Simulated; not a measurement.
Consider MgSe in the rock salt structure (space group Fm-3m, No. 225; a = 5.391 Å). Axes: x, y, z lie along the cube axes.

It is then changed as follows: a pure shear with ε_xy = ε_yx = 0.0114, atoms relaxed at fixed cell.

Calculations: LDA (plane waves to 420 eV, PAW, spin-orbit coupling left out).

Give the band edges at the high-symmetry points of the new zone, measured from its valence-band maximum.


```csv
point,valence edge (eV),conduction edge (eV)
Γ,0.00,2.48
X,-1.83,1.59
F₂,-1.74,2.75
Σ₀,-1.74,2.75
Y₀,-1.50,2.93
U₀,-1.50,2.93
R,-0.75,3.55
W,-2.80,4.44
S,-0.63,3.71
T,-1.99,1.60
```

The gap is 1.59 eV, indirect, Γ → X.

The cells carry an imposed strain or load. Stability against distortions was not tested. Labels are those of the standard path for the cell's own space group.

The program is a code for electronic structure.
